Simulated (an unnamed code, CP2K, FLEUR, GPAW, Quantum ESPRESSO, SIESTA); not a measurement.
# WSe2 (P-6m2, 3 atoms in the cell) computed with different codes at matched settings

Self-consistent single point of a single WSe2 layer, with vacuum between its periodic images along c. The pressures are averaged over the whole cell, vacuum included, so they depend on its height and are not those of bulk WSe2.

```xyz
3
Lattice="3.2897 0.0000 0.0000 -1.6449 2.8490 0.0000 0.0000 0.0000 16.5165" Properties=species:S:1:pos:R:3 pbc="T T T"
W      0.0000     0.0000     0.0000
Se     0.0000     1.8993     1.6482
Se     0.0000     1.8993    14.8684
```

Shared settings, as the unnamed code writes them: kpoints.mp_grid.grid = 8 8 2; scf.occupations.method = fermi_dirac; scf.occupations.width = 0.05 eV. Potentials and cutoffs stand in the table.

```csv
code,model,pressure (GPa),largest force (eV/Å),cutoff
SIESTA,"GGA PBEsol, numerical atomic orbitals DZP, PseudoDojo PBEsol standard norm-conserving potentials (rewritten from UPF to PSML)",2.19,1.179,grid 350 Ry
unnamed code,"PBEsol, PAW files made with PBE",0.25,0.311,420 eV
GPAW,"PBEsol, GPAW PAW datasets PBEsol (made by gpaw-setup)",0.26,0.318,600 eV
CP2K,"PBEsol, GPW, DZVP-MOLOPT-SR-GTH basis, GTH-PBE potentials (GTH_POTENTIALS)",1.14,0.601,grid 500 Ry
FLEUR,"PBEsol, all-electron FLAPW (FLEUR), scalar-relativistic valence",–,0.507,Kmax 3.6 1/bohr
Quantum ESPRESSO,"PBEsol, SSSP 1.1.2 precision (PBE) pseudopotentials",0.36,0.372,50 Ry
```

A dash marks a value that a program does not give, or that is left out as unsure.

On the unnamed code's run: spin-orbit coupling is off. Spin polarisation is off.

The spread over the programs that give each value: pressure within 1.94 GPa; largest force within 0.868 eV/Å.

SIESTA and CP2K use small atom-centred bases, whose incompleteness enters pressures, forces and empty levels differently from a plane-wave cutoff. FLEUR treats all electrons, but the usual bases taken here (sphere radii, linearisation, local orbitals, empty states) were not tested for convergence, so the values are no reference for the others. The unnamed code's pressure is given at a fixed set of plane waves, as the other plane-wave codes print theirs. In the pressure, SIESTA (by 1.93) lies more than 1 GPa from the median of the plane-wave programs. In the force vectors, SIESTA (by 0.861), CP2K (by 0.283) and FLEUR (by 0.189) lie more than 0.08 eV/Å from the median of the plane-wave programs.

This mesh misses zone-boundary points where a band edge of such crystals can lie, so no gaps are given.

The starting cell comes from a database of computed structures (which also holds hypothetical and non-ambient phases and stackings), without a prior relaxation at this level. Its lattice was rescaled by a random factor within 2.5 % of one.

Keys are those of the unnamed code.
